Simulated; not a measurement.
# An hcp Re slab with (0001) faces (12 atoms a cell, 12 planes), at the in-plane lattice given

Method: PBE (plane waves to 420 eV, PAW).

Set-up: 12 atoms; mesh 12x12x1; 0.1 eV smearing; dipole correction on; all atoms relaxed; start symmetry kept, larger cells not searched; no spin, no spin-orbit, no U.

End structure:

```yaml
crystal:
  lattice:
    - [2.76100, 0.00000, 0.00000]
    - [1.38050, 2.39110, 0.00000]
    - [0.00000, 0.00000, 42.00000]
  atoms:
    - { symbol: Re, position: [0.66667, 0.66667, 0.18953] }
    - { symbol: Re, position: [0.00000, 0.00000, 0.24005] }
    - { symbol: Re, position: [0.66667, 0.66667, 0.29521] }
    - { symbol: Re, position: [0.00000, 0.00000, 0.34775] }
    - { symbol: Re, position: [0.66667, 0.66667, 0.40214] }
    - { symbol: Re, position: [0.00000, 0.00000, 0.45518] }
    - { symbol: Re, position: [0.66667, 0.66667, 0.50929] }
    - { symbol: Re, position: [0.00000, 0.00000, 0.56234] }
    - { symbol: Re, position: [0.66667, 0.66667, 0.61673] }
    - { symbol: Re, position: [0.00000, 0.00000, 0.66926] }
    - { symbol: Re, position: [0.66667, 0.66667, 0.72442] }
    - { symbol: Re, position: [0.00000, 0.00000, 0.77495] }
```

| Property | Result |
|---|---|
| work function of the top face | 4.97 eV |
| energy released by relaxation | 0.15 eV |
| cost | roughly 6 core-minutes |
